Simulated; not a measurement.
## Pulling apart fluorite-type NiSi2 on a (110) plane

A periodic column of 21 atoms of fluorite-type NiSi2 on a (110) plane, 13.5 Å high with a cross-section of 20.97 Å², is opened rigidly by δ between two planes (each of composition NiSi2) that lie 1.93 Å apart in the crystal; no atom relaxes. E is the energy per area over the closed crystal. It reaches 2.44 J/m² at δ = 3.5 Å and 2.456 J/m² at 7 Å, which is taken as W, the work of separation into unrelaxed faces. Rose's binding relation, made for metals, has E = W·[1 - (1 + t)·exp(-t)] with t = δ/λ, so each row gives a t, and t should be a line through zero in δ. At large t a small error in W moves t much: 1 % in W is about 0.05 at t = 3. Level of theory: PBE (plane waves to 420 eV, PAW). All rows share a 11×8×3 k mesh and Fermi-Dirac smearing of 0.1 eV (energies taken to zero smearing), without spin polarisation or spin-orbit coupling.

| δ (Å) | t | E (J/m²) |
|---|---|---|
| 0.30 | 0.67 | 0.355 |
| 0.45 | 1.01 | 0.659 |
| 0.60 | 1.36 | 0.968 |
| 0.80 | 1.83 | 1.339 |
| 1.00 | 2.29 | 1.638 |
| 1.70 | ? | ? |

Fit t against δ with a straight line, and predict the withheld value at δ = 1.70.

With u = δ - 0.63, the rows have u = -0.33000, -0.18000, -0.03000, 0.17000, 0.37000. Means: u 0, t 1.432. About the means, the sum of products is 0.71470 and the sum of squares of u is 0.30800; the slope is their ratio. Least squares gives t = 1.432 + 2.320·u. Residuals (row less fit): 0.004, -0.004, -0.002, 0.004, 0.000; standard error 0.004 (degrees of freedom: 3). The slope gives λ = 0.43 Å, and the line's value at δ = 0 is -0.03, where the relation has zero. The relation's largest opening stress is W/(e·λ) = 2.456/(2.718 × 0.43) × 10 = 21 GPa; the steepest step between computed openings has 21 GPa. At the withheld row, u = 1.07000, so t = 1.432 + 2.320 × 1.07000 = 3.914. The calculation gives 3.85, 0.064 below the prediction (2.0 % of the range of t in the table with this row filled in). The row lies outside the fitted rows, so this is an extrapolation.

 Openings of 0.15, 1.3, 2.2 and 2.8 Å were run too and aren't shown. Only series are tabulated where E rises all the way to W of 0.6 J/m² or more and the shown t lie near a line through zero, so the table doesn't show how often the relation holds.

In energy, the predicted t means E = 2.456 × [1 - (1 + 3.91)·exp(-3.91)] = 2.21 J/m², against 2.20 J/m² from the run.

Each row is one calculation, so residuals can be the form's limits or numerical noise.
